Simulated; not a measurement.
Pressure series in PbTiO3

The reference is PbTiO$_{3}$ (space group P4mm, No. 99).

```xyz
5
Lattice="3.8419 0.0000 0.0000 0.0000 3.8419 0.0000 0.0000 0.0000 4.4871" Properties=species:S:1:pos:R:3 pbc="T T T"
Ti     1.9210     1.9210     2.1316
Pb     0.0000     0.0000     0.1059
O      1.9210     1.9210     3.8729
O      1.9210     0.0000     1.6697
O      0.0000     1.9210     1.6697
```

Cell and atoms are relaxed at each pressure.

Method: DFT with r2SCAN, PAW potentials and a 500 eV plane-wave cutoff, scalar-relativistic without spin-orbit coupling.

Before the change:

| Quantity | Value |
|---|---|
| Width of the top valence band | 1.61 eV |

Problem. The aim is a width of the top valence band between 2.14 eV and 2.34 eV. Which of these changes reaches it?
A. pressure 75 GPa
B. pressure 100 GPa
C. pressure 7 GPa

Solution. A, pressure 75 GPa. It gives 2.25 eV; pressure 7 GPa gives 1.62 eV; pressure 100 GPa gives 2.63 eV. Changes not listed may reach it too

Spin-orbit coupling, missing from the scalar runs, can matter with Pb. The levels and masses belong to the bands next to the band gap. Load acts through the strain it causes; cell and atoms are relaxed under it. No phonon test of stability was made. No other phases were tried under pressure. The final runs are not spin-polarised. Along this pressure series the structure jumps between pressure 30 GPa and pressure 50 GPa; cells beyond that are another form of it.
